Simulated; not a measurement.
The reference is LiF in the rock salt structure (space group Fm-3m, No. 225).

```xyz
2
Lattice="0.0000 2.0039 2.0039 2.0039 0.0000 2.0039 2.0039 2.0039 0.0000" Properties=species:S:1:pos:R:3 pbc="T T T"
Li     0.0000     0.0000     0.0000
F      2.0039     2.0039     2.0039
```

Cartesian axes are those of the cell as printed.

Computed with DFT with PBEsol, PAW potentials and a 420 eV plane-wave cutoff, scalar-relativistic without spin-orbit coupling.

Before the change:

- Band gap = 9.05 eV
- Gap character = direct at Γ to within 0.002 eV (the valence-band maximum lies slightly off Γ, towards K)

It is then changed as follows: the cell is stretched by 1.50 % along z with no lateral relaxation; the atoms relax in the strained cell.

### Question
How does this affect the valence-band top at Γ, band gap, stress and gap character?

### Answer
The valence-band top at Γ (three highest levels, from the VBM) amounts to 0.00, -0.03, -0.03 eV; the band gap shrinks by 0.15 eV, from 9.05 eV to 8.90 eV; the stress (xx, yy, zz, yz, xz, xy; compression positive) is (-0.67, -0.67, -1.72, 0.00, 0.00, 0.00) GPa; the gap is direct at Γ, with the valence-band maximum now at Γ itself.

Stability against distortions was not tested. Labels are those of the standard path for the cell's own space group.
